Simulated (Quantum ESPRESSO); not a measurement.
## Quantum ESPRESSO run on InSb3 (Pm-3m, 4 atoms in the cell): self-consistent single point

Method of the run: PBEsol, GBRV 1.5 ultrasoft (PBESOL) pseudopotentials (plane waves; Quantum ESPRESSO).

This input was run:

```fortran
&control
  calculation = 'scf',
  prefix = 'scf',
  outdir = './out',
  pseudo_dir = './',
  tprnfor = .true.,
  tstress = .true.,
/
&system
  ibrav = 0,
  nat = 4,
  ntyp = 2,
  ecutwfc = 40,
  ecutrho = 200,
  occupations = 'smearing',
  smearing = 'fermi-dirac',
  degauss = 0.0073499,
/
&electrons
  conv_thr = 1.0d-9,
/
ATOMIC_SPECIES
In   114.8180  in_pbesol_v1.4.uspp.F.UPF
Sb   121.7600  sb_pbesol_v1.4.uspp.F.UPF
ATOMIC_POSITIONS crystal
In    0.000000000    0.000000000    0.000000000
Sb    0.500000000    0.000000000    0.500000000
Sb    0.000000000    0.500000000    0.500000000
Sb    0.500000000    0.500000000    0.000000000
K_POINTS automatic
9 9 9  0 0 0
CELL_PARAMETERS angstrom
   4.806370000     0.000000000     0.000000000
   0.000000000     4.806370000     0.000000000
   0.000000000     0.000000000     4.806370000
```

Output (repeated stretches shortened):

```
     Message from routine setup:
     using ibrav=0 with symmetry is DISCOURAGED, use correct ibrav instead
     G-vector sticks info
     --------------------
     sticks:   dense  smooth     PW     G-vecs:    dense   smooth      PW
     Sum        1313    1049    305                35729    25677    4067

     bravais-lattice index     =            0
     lattice parameter (alat)  =       9.0827  a.u.
     unit-cell volume          =     749.2870 (a.u.)^3
     number of atoms/cell      =            4
     number of atomic types    =            2
     number of electrons       =        58.00
     number of Kohn-Sham states=           35
     kinetic-energy cutoff     =      40.0000  Ry
     charge density cutoff     =     200.0000  Ry
     scf convergence threshold =      1.0E-09
     mixing beta               =       0.7000
     number of iterations used =            8  plain     mixing
     Exchange-correlation= SLA  PW   PSX  PSC
                           (   1   4  10   8   0   0   0)

     crystal axes: (cart. coord. in units of alat)
               a(1) = (   1.000000   0.000000   0.000000 )
               a(2) = (   0.000000   1.000000   0.000000 )
               a(3) = (   0.000000   0.000000   1.000000 )

     reciprocal axes: (cart. coord. in units 2 pi/alat)
               b(1) = (  1.000000  0.000000  0.000000 )
               b(2) = (  0.000000  1.000000  0.000000 )
               b(3) = (  0.000000  0.000000  1.000000 )

     ./in_pbesol_v1.4.uspp.F.UPF
     Pseudo is Ultrasoft + core correction, Zval = 13.0
     Using radial grid of  889 points,  6 beta functions with:
     Q(r) pseudized with  6 coefficients,  rinner =    1.400   1.400   1.400
                                                       1.400   1.400

     ./sb_pbesol_v1.4.uspp.F.UPF
     Pseudo is Ultrasoft + core correction, Zval = 15.0
     Using radial grid of  891 points,  6 beta functions with:
     Q(r) pseudized with  8 coefficients,  rinner =    1.350   1.350   1.350
                                                       1.350   1.350

     atomic species   valence    mass     pseudopotential
     In               13.00   114.81800     In( 1.00)
     Sb               15.00   121.76000     Sb( 1.00)

     48 Sym. Ops., with inversion, found

   Cartesian axes

     site n.     atom                  positions (alat units)
         1        In     tau(   1) = (   0.0000000   0.0000000   0.0000000  )
         2        Sb     tau(   2) = (   0.5000000   0.0000000   0.5000000  )
         3        Sb     tau(   3) = (   0.0000000   0.5000000   0.5000000  )
         4        Sb     tau(   4) = (   0.5000000   0.5000000   0.0000000  )

     number of k points=    35  Fermi-Dirac smearing, width (Ry)=  0.0073
                       cart. coord. in units 2pi/alat
        k(    1) = (   0.0000000   0.0000000   0.0000000), wk =   0.0027435
        k(    2) = (   0.0000000   0.0000000   0.1111111), wk =   0.0164609
        k(    3) = (   0.0000000   0.0000000   0.2222222), wk =   0.0164609
   [... 32 lines left out ...]

     Dense  grid:    35729 G-vectors     FFT dimensions: (  45,  45,  45)

     Smooth grid:    25677 G-vectors     FFT dimensions: (  40,  40,  40)

     Initial potential from superposition of free atoms

     starting charge      53.5000, renormalised to      58.0000

     Self-consistent Calculation

     iteration #  1     ecut=    40.00 Ry     beta= 0.70
     Davidson diagonalization with overlap
     ethr =  1.00E-02,  avg # of iterations =  2.9

     total energy              =    -684.86084330 Ry
     estimated scf accuracy    <       5.75287987 Ry

     iteration #  2     ecut=    40.00 Ry     beta= 0.70
     Davidson diagonalization with overlap
     ethr =  9.92E-03,  avg # of iterations =  2.0

     total energy              =    -686.78601413 Ry
     estimated scf accuracy    <       0.78886136 Ry

     iteration #  3     ecut=    40.00 Ry     beta= 0.70
     Davidson diagonalization with overlap
     ethr =  1.36E-03,  avg # of iterations =  2.1

     total energy              =    -686.93723016 Ry
     estimated scf accuracy    <       0.00631615 Ry

   [... 4 blocks of this kind left out ...]

     iteration #  8     ecut=    40.00 Ry     beta= 0.70
     Davidson diagonalization with overlap
     ethr =  8.34E-11,  avg # of iterations =  3.2

     total energy              =    -686.93868984 Ry
     estimated scf accuracy    <          4.4E-09 Ry

     iteration #  9     ecut=    40.00 Ry     beta= 0.70
     Davidson diagonalization with overlap
     ethr =  7.52E-12,  avg # of iterations =  2.4

     End of self-consistent calculation

          k = 0.0000 0.0000 0.0000 (  3191 PWs)   bands (ev):

   -18.4771 -18.4771 -18.4771 -18.4720 -18.4254 -18.4254 -18.4167 -18.4167
   -18.4083 -18.4083 -18.4083 -18.3772 -18.3772 -18.3772 -18.3720  -3.6878
    -3.6878  -3.6713  -3.6713  -3.6713  -1.4499   3.2391   3.2391   6.4488
     6.4488   6.4488   7.1374  11.1774  11.1774  11.1774  12.4623  12.4623
    12.4623  15.4791  15.4791

          k = 0.0000 0.0000 0.1111 (  3187 PWs)   bands (ev):

   -18.4769 -18.4742 -18.4742 -18.4705 -18.4253 -18.4240 -18.4180 -18.4167
   -18.4085 -18.4083 -18.4083 -18.3802 -18.3802 -18.3772 -18.3734  -3.6872
    -3.6859  -3.6728  -3.6728  -3.6712  -1.3749   2.9126   3.2552   6.2699
     6.5367   6.5367   7.8017  10.9224  10.9996  10.9996  12.0311  12.3023
    12.3023  15.6129  15.9446

   [... 33 blocks of this kind left out ...]

     the Fermi energy is    10.6871 ev

!    total energy              =    -686.93868984 Ry
     estimated scf accuracy    <          2.8E-10 Ry
     smearing contrib. (-TS)   =      -0.00527283 Ry
     internal energy E=F+TS    =    -686.93341701 Ry

     The total energy is F=E-TS. E is the sum of the following terms:
     one-electron contribution =    -261.84358047 Ry
     hartree contribution      =     168.19351684 Ry
     xc contribution           =    -168.01073943 Ry
     ewald contribution        =    -425.27261397 Ry

     convergence has been achieved in   9 iterations

     Forces acting on atoms (cartesian axes, Ry/au):

     atom    1 type  1   force =     0.00000000    0.00000000    0.00000000
   [... zero for the other atoms too ...]

     Total force =     0.000000     Total SCF correction =     0.000000

          total   stress  (Ry/bohr**3)                   (kbar)     P=      -27.90
  -0.00018965   0.00000000   0.00000000          -27.90        0.00        0.00
   0.00000000  -0.00018965   0.00000000            0.00      -27.90        0.00
   0.00000000   0.00000000  -0.00018965            0.00        0.00      -27.90

   JOB DONE.
```

The run converged in 9 iterations.

The starting cell comes from a database of computed structures (which also holds hypothetical and non-ambient phases and stackings), without a prior relaxation at this level. The run gives no clean gap (levels at the Fermi energy touch, overlap or are partly filled at this smearing), which alone does not show that the compound is a metal.

Cost on one core of a shared machine: roughly 60 s.
